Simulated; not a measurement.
Reference: BN (P6_3mc), PBE, rigid bands (plane waves, PAW, scalar-relativistic); axes and stresses refer to this cell.

```
BN
1.0
    2.54101     0.00000     0.00000
   -1.27050     2.20058     0.00000
    0.00000     0.00000     4.20329
B N
2 2
Direct
  0.33333   0.66667   0.00027
  0.66667   0.33333   0.50027
  0.33333   0.66667   0.37473
  0.66667   0.33333   0.87473
```

The electron conductivity mass comes out as 0.42 mₑ, the electron mass along z comes out as 0.31 mₑ and the Seebeck coefficient, n-type 1e19 cm⁻³ comes out as -251 μV/K.

Task: Change: biaxial stress in the c plane of 18 GPa (compression positive). What happens to electron conductivity mass, electron mass along z, Seebeck coefficient, n-type 1e19 cm⁻³?

Result: electron conductivity mass moves little, to 0.41 mₑ; electron mass along z moves little, to 0.31 mₑ; Seebeck coefficient, n-type 1e19 cm⁻³ moves little, to -249 μV/K.

Task: Change: hydrostatic pressure of 54 GPa (compression positive). What happens to electron conductivity mass, electron mass along z, Seebeck coefficient, n-type 1e19 cm⁻³?

Result: electron conductivity mass falls to 0.40 mₑ; electron mass along z decreases to 0.29 mₑ; Seebeck coefficient, n-type 1e19 cm⁻³ moves little, to -243 μV/K.

Task: Change: uniaxial stress along c of -18 GPa (compression positive). What happens to electron conductivity mass, electron mass along z, Seebeck coefficient, n-type 1e19 cm⁻³?

Result: electron conductivity mass moves little, to 0.43 mₑ; electron mass along z goes up to 0.32 mₑ; Seebeck coefficient, n-type 1e19 cm⁻³ moves little, to -252 μV/K.

Task: Change: uniaxial stress along c of -36 GPa (compression positive). What happens to electron conductivity mass, electron mass along z, Seebeck coefficient, n-type 1e19 cm⁻³?

Result: electron conductivity mass grows to 0.43 mₑ; electron mass along z rises to 0.33 mₑ; Seebeck coefficient, n-type 1e19 cm⁻³ moves little, to -253 μV/K.

Task: Change: uniaxial stress along c of -9 GPa (compression positive). What happens to electron conductivity mass, electron mass along z, Seebeck coefficient, n-type 1e19 cm⁻³?

Result: electron conductivity mass moves little, to 0.42 mₑ; electron mass along z moves little, to 0.31 mₑ; Seebeck coefficient, n-type 1e19 cm⁻³ moves little, to -251 μV/K.

Task: Change: uniaxial stress along c of 9 GPa (compression positive). What happens to electron conductivity mass, electron mass along z, Seebeck coefficient, n-type 1e19 cm⁻³?

Result: electron conductivity mass moves little, to 0.42 mₑ; electron mass along z moves little, to 0.30 mₑ; Seebeck coefficient, n-type 1e19 cm⁻³ moves little, to -250 μV/K.

Masses are for dilute carriers at 300 K, harmonic means over directions unless an axis is named. Seebeck coefficients are for the stated density at 300 K, with one relaxation time for all states and whether or not that doping can be reached. Spin-orbit coupling is left out unless a row names it. Stresses and pressures are the targets of the relaxation.  The structure type is held under load, also where the real crystal would transform.
